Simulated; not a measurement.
Start from PbTe in the rock salt structure (space group Fm-3m, No. 225; a = 6.569 Å).

Level of theory: PBE, scalar-relativistic without spin-orbit coupling.

Base values:

Electron mass: 0.31 mₑ along k, 0.11 mₑ across (at L)
Valley order: L along ⟨111⟩ 0.83 eV; a point along ⟨110⟩, about 0.5 Å⁻¹ from Γ 1.36 eV; a point along ⟨100⟩, about 0.3 Å⁻¹ from Γ 1.81 eV

The change: the cell is scaled by 1.0250 in all directions; the atoms relax in the strained cell.

Task: What does the calculation give for the energy relative to the base, electron mass, valley order and mean gap deformation potential ΔEg/Δln V after the change?

Result: The energy increases by 22 meV/atom; the electron mass changes from 0.31 mₑ along k, 0.11 mₑ across (at L) to 0.34 mₑ along k, 0.11 mₑ across (at L); the valley order (the lowest conduction-band minima on the path, energy above the VBM, named in the base's zone) goes from L along ⟨111⟩ 0.83 eV; a point along ⟨110⟩, about 0.5 Å⁻¹ from Γ 1.36 eV; a point along ⟨100⟩, about 0.3 Å⁻¹ from Γ 1.81 eV to L along ⟨111⟩ 0.94 eV; a point along ⟨110⟩, about 0.5 Å⁻¹ from Γ 1.43 eV; a point along ⟨100⟩, about 0.3 Å⁻¹ from Γ 1.87 eV; the mean gap deformation potential ΔEg/Δln V is +1.6 eV.

With Pb and Te present, leaving out spin-orbit coupling can change the band edges. Masses are band curvatures over ±0.01 Å⁻¹ around the edge. Along k means along the line from Γ to the band edge. Whether these cells are dynamically stable was not tested.
